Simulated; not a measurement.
Worked example: self-consistent single point of SnTe in the zincblende structure (F-43m, 2 atoms in the cell; not the rock-salt phase found at ambient conditions) in the unnamed code.

Method of the run: PBEsol, default PAW files made with PBE (plane waves; the unnamed code).

```yaml
crystal:
  lattice:
    - [0.00000, 3.59309, 3.59309]
    - [3.59309, 0.00000, 3.59309]
    - [3.59309, 3.59309, 0.00000]
  atoms:
    - { symbol: Sn, position: [0.00000, 0.00000, 0.00000] }
    - { symbol: Te, position: [0.75000, 0.75000, 0.75000] }
```

Reference input (self-consistent single point, DFT, PBEsol, plane waves, default PAW files made with PBE): basis.ecutwfc = 420 eV; kpoints.mp_grid.grid = 6 6 6; hamiltonian.xc = pbesol; hamiltonian.pseudopotentials = {kind: paw} (the program's default PAW files); scf.occupations.method = gaussian; scf.occupations.width = 0.1 eV. This run's input differs from it in these lines:

Unnamed-code input:
```diff
@@ -17,3 +17,3 @@
 scf:
-  occupations: { method: gaussian, width: 0.1 }
+  occupations: { method: gaussian, width: 0.5 }
 output:
```

Output, abridged:

```
SCF iter   1: F=—  HF=-12851.151692 eV  |F-HF|=—  |Δ(HF+E_count)|=         —  Δρ=1.64e-3  dr2=2.06e-3  ethr=1.77e-3  ⟨swp⟩=5.8  Hψ=1516  notcnv=0
all-band conjugate gradients solve this SCF's bands
preconditioner: auto → none
SCF iter   2: F=—  HF=-12851.149738 eV  |F-HF|=—  |Δ(HF+E_count)|=   1.95e-3  Δρ=1.04e-3  dr2=7.89e-4  ethr=6.85e-6  ⟨swp⟩=2.2  Hψ=621  notcnv=0
SCF iter   3: F=—  HF=-12851.149975 eV  |F-HF|=—  |Δ(HF+E_count)|=   2.36e-4  Δρ=6.54e-4  dr2=2.77e-4  ethr=2.63e-6  ⟨swp⟩=2.1  Hψ=568  notcnv=0
SCF iter   4: F=—  HF=-12851.149790 eV  |F-HF|=—  |Δ(HF+E_count)|=   1.85e-4  Δρ=2.71e-4  dr2=5.17e-5  ethr=9.23e-7  ⟨swp⟩=2.0  Hψ=547  notcnv=0
SCF iter   5: F=—  HF=-12851.149751 eV  |F-HF|=—  |Δ(HF+E_count)|=   3.82e-5  Δρ=4.18e-5  dr2=1.23e-6  ethr=1.72e-7  ⟨swp⟩=2.0  Hψ=562  notcnv=0
SCF iter   6: F=-12851.149755 eV  HF=-12851.149754 eV  |F-HF|=2.90e-7  |Δ(HF+E_count)|=   3.13e-6  Δρ=8.44e-6  dr2=4.83e-8  ethr=3.33e-10  ⟨swp⟩=5.0  Hψ=1690  notcnv=0
SCF 1 converged in 6 iterations: F = -12851.149755 eV  dr2 = 4.83e-8
Free energy (F): -12851.149755 eV
Internal energy: -12851.072138 eV  (E = F + TS)
E sigma→0 (E₀):  -12851.110947 eV
Entropy (-TS):   -0.077616 eV (-38.808 meV/atom)
Fermi energy:    5.070838 eV
--- Forces (eV/Å), atoms counted from 1 ---
  atom   1  Sn     0.00000000    -0.00000000     0.00000000
  atom   2  Te    -0.00000000     0.00000000    -0.00000000
--- Stress (GPa, compression-positive) ---
       -1.232529      -0.000000      -0.000000
        0.000000      -1.232529       0.000000
       -0.000000       0.000000      -1.232529
  P = ⅓ Tr σ = -1.2325 GPa (-12.325 kbar)
  The stress holds the Pulay correction. Without it, at fixed plane waves, as pw.x and ABINIT print it: P = -1.2508 GPa
```

The run converged in 6 iterations. Against the reference run the free energy drops by 13.8 meV/atom and the pressure goes from -1.04 to -1.23 GPa.

The starting cell comes from a database of computed structures (which also holds hypothetical and non-ambient phases and stackings), without a prior relaxation at this level. Its lattice was rescaled by up to half a per cent. The unnamed code's pressure includes its estimate of the finite-basis (Pulay) stress. A gap is left out here, as mesh or smearing make it unsure.
